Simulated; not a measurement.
**Pressure series in Ca(OH)2**

The parent structure is Ca(OH)2 (space group P-3m1, No. 164; a = 3.561 Å, c = 4.768 Å; layered).

Cell and atoms are relaxed at each pressure.

The values are results of an electronic-structure code, PBEsol, PAW, cutoff 420 eV, no spin-orbit coupling, not measurements.

```json
[
 {"case": "base", "lattice parameter a": "3.561 Å", "band gap": "4.19 eV"},
 {"case": "pressure −2 GPa", "lattice parameter a": "3.611 Å", "band gap": "3.86 eV"},
 {"case": "pressure −1 GPa", "lattice parameter a": "3.582 Å", "band gap": "4.07 eV"},
 {"case": "pressure 0.3 GPa", "lattice parameter a": "3.555 Å", "band gap": "4.22 eV"},
 {"case": "pressure 0.7 GPa", "lattice parameter a": "3.548 Å", "band gap": "4.26 eV"},
 {"case": "pressure 1.5 GPa", "lattice parameter a": "3.534 Å", "band gap": "4.34 eV"},
 {"case": "pressure 3 GPa", "lattice parameter a": "3.511 Å", "band gap": "4.46 eV"},
 {"case": "pressure 5 GPa", "lattice parameter a": "3.483 Å", "band gap": "4.59 eV"},
 {"case": "pressure 7.5 GPa", "lattice parameter a": "3.453 Å", "band gap": "4.75 eV"},
 {"case": "pressure 10 GPa", "lattice parameter a": "3.426 Å", "band gap": "4.88 eV"}
]
```

Load acts through the strain it causes; cell and atoms are relaxed under it. No phonon test of stability was made. Competing high-pressure phases were not computed. No dispersion term is included in the PBEsol runs.
